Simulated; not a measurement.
The parent structure is KI in the rock salt structure (space group Fm-3m, No. 225; a = 7.1824 Å). Axes: x, y, z lie along the cube axes.

All numbers come from PBE (PAW; 420 eV plane waves; scalar-relativistic without spin-orbit coupling).

Base values:

Valley order: Γ 3.86 eV; X along ⟨100⟩ 5.02 eV
Valence-band top at Γ: 0.00, 0.00, 0.00 eV

Perturbation: tensor shear ε_xy = +1.14 % (engineering shear γ = 0.0228); the atoms relax in the strained cell.

### Question
What happens to the stress?

### Answer
The stress (xx, yy, zz, yz, xz, xy; compression positive) comes out as (0.00, 0.00, 0.00, 0.00, 0.00, -0.09) GPa.

### Question
Estimate the effect on the valley order.

### Answer
The valley order (the lowest conduction-band minima on the path, energy above the VBM, named in the base's zone) goes from Γ 3.86 eV; X along ⟨100⟩ 5.02 eV to Γ 3.83 eV; X along [001] 4.98 eV; X along [100] 4.99 eV.

### Question
Predict the new valence-band top at Γ.

### Answer
The valence-band top at Γ (three highest levels, from the VBM) goes from 0.00, 0.00, 0.00 eV to 0.00, -0.03, -0.06 eV.

With I present, leaving out spin-orbit coupling can change the band edges. The levels and masses belong to the bands next to the band gap. Whether these cells are dynamically stable was not tested.
